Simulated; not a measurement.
# PbI2: isotropic strain +3.58 %

Take PbI₂ in the CdI2 type structure (space group P-3m1, No. 164; a = 4.5599 Å, c = 7.0539 Å) as the base.

The change: the cell is scaled by 1.0358 in all directions, atoms relaxed at fixed cell.

Method: r2SCAN+rVV10, PAW, 500 eV (no SOC). k-mesh 8×8×5 (Γ-centred); smearing 0.05 eV (Fermi–Dirac).

The volume per atom increases by 4.71 Å³ to 47.05 Å³ and the space group remains P-3m1 (No. 164). The energy grows by 18 meV/atom and the pressure (mean of the normal stresses, compression positive) goes from zero to -1.05 GPa. The band gap rises by 0.03 eV, from 2.58 eV to 2.61 eV and the gap character changes from direct at A to indirect, H → A. The smallest direct gap rises by 0.15 eV, from 2.58 eV to 2.73 eV and the width of the top valence band shrinks by 0.32 eV (0.92 eV → 0.60 eV). The electron mass goes from 1.3 mₑ along k, 0.24 mₑ across (at A) to 2.0 mₑ along k, 0.27 mₑ across (at A) and the hole mass becomes 0.90 mₑ along c, 0.99 mₑ across (at H) (base: 0.61 mₑ along k, 1.0 mₑ across (at A)).

Final structure:

```
PbI2
1.0
    4.72316     0.00000     0.00000
   -2.36158     4.09038     0.00000
    0.00000     0.00000     7.30644
Pb I
1 2
Direct
  0.00000   0.00000   0.00000
  0.33333   0.66667   0.24814
  0.66667   0.33333   0.75186
```

Spin-orbit coupling, missing from the scalar runs, can matter with I and Pb. Masses are band curvatures over ±0.01 Å⁻¹ around the edge. Along k means along the line from Γ to the band edge. Stability against distortions was not tested.
